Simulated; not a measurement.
```xyz
6
Lattice="3.2711 0.0000 0.0000 -1.6356 2.8329 0.0000 0.0000 0.0000 24.7000" Properties=species:S:1:pos:R:3 pbc="T T T"
Zn     0.0000     1.8886     8.9622
O      1.6356     0.9443     8.9310
Zn     0.0000     0.0000    12.3498
O      1.6356     0.9443    12.3498
Zn     0.0000     1.8886    15.7381
O      1.6356     0.9443    15.7692
```

Methods: PBE+D3(BJ) (plane waves to 420 eV, PAW); PBE+D3(BJ) with spin-orbit coupling (plane waves to 420 eV, PAW). Geometries and values that name no level are of the first. Values not marked SOC have no spin–orbit coupling; PBE gaps are too small against experiment. Its k-point mesh 12×12×1, Fermi–Dirac width 0.01 eV. A dipole correction is on.

**Question.** Name the layers and their stacking, and give its gap.

**Answer.** 3 layers of ZnO-ML, started at antiparallel, shifted by (1/3,2/3) (facing O atop O, which symmetry holds and which is mostly a maximum against sliding; ZnO-ML a predicted or substrate-bound sheet, here free).
The step of the vacuum level across the stack (top less bottom) is 0.00 eV and the PBE gap over the mesh and listed points off it is 0.96 eV, direct. The valence and conduction edges under the vacuum level of the lower face is 5.28 and 4.32 eV and the PBE+SOC gap at the same geometry is 0.92 eV.
